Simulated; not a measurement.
## Cs2AgBiBr6: stress against strain

Cs2AgBiBr6 (Fm-3m, 33.242 Å³/atom and stress up to 0.01 GPa in the relaxed cell) under an equal strain ε in the (001) plane with the normal axis free, as in a coherent film. LDA in a plane-wave DFT program (PAW, default set), 420 eV, 5×5×5 Γ-centred mesh, Fermi-Dirac smearing 0.05 eV; ions are relaxed, or left where forces stay under 0.02 eV/Å, within the symmetry of each cell. Against the start cell, which lies near the measured one, the relaxed cell differs by -6.2 % in volume; the values below rest on it. Stress is positive for a compressed cell.

Here s stands for strain and y for stress xx.

| strain (%) | stress xx (GPa) |
|---|---|
| -1.50 | 1.11 |
| -0.75 | 0.52 |
| 0.00 | -0.01 |
| 0.75 | -0.47 |
| 1.50 | -0.87 |
| 3.00 | ? |

Problem. Using a straight line, estimate the missing y at s = 3.00 from the other rows, showing the fit.

Solution. Means: s 0, y 0.056. About the means, the sum of products is -3.7125 and the sum of squares of s is 5.6250; the slope is their ratio. Least squares gives y = 0.056 - 0.6600·s. Residuals (row less fit): 0.064, -0.031, -0.066, -0.031, 0.064; standard error 0.069 (degrees of freedom: 3). The slope gives the biaxial elastic modulus of this plane = 66 ± 3 GPa (± standard error of the fit, which holds the terms cut off). At the withheld row, y = 0.056 - 0.6600 × 3.00 = -1.924 GPa. The calculation gives -1.53 GPa, 0.394 GPa above the prediction (14.9 % of the range of y in the table). The row lies outside the fitted rows, so this is an extrapolation. From the scatter of the fitted rows alone, a prediction at this place has a standard error of 0.116 GPa, so the miss is 3.4 times that.

A polynomial of degree 2 through the 8 other runs of the series gives -1.48 there, so most of the miss is curvature that the fit leaves out. The primitive cell can neither tilt nor turn polar against its symmetry, as such crystals can under strain. The start is a measured cell from the literature; how it stands against other phases or cation orders wasn't checked. Spin-orbit coupling is left out, which can shift these values for the heavy elements here. Rows are the converged runs of the series near zero and its far end; series whose fitted rows scatter by over a few per cent of the range, as at a crossing or softening among them, aren't shown in this form, nor equations of state whose B0' disagrees with the runs' pressures. Most that stay on the fit to the last digits aren't either.
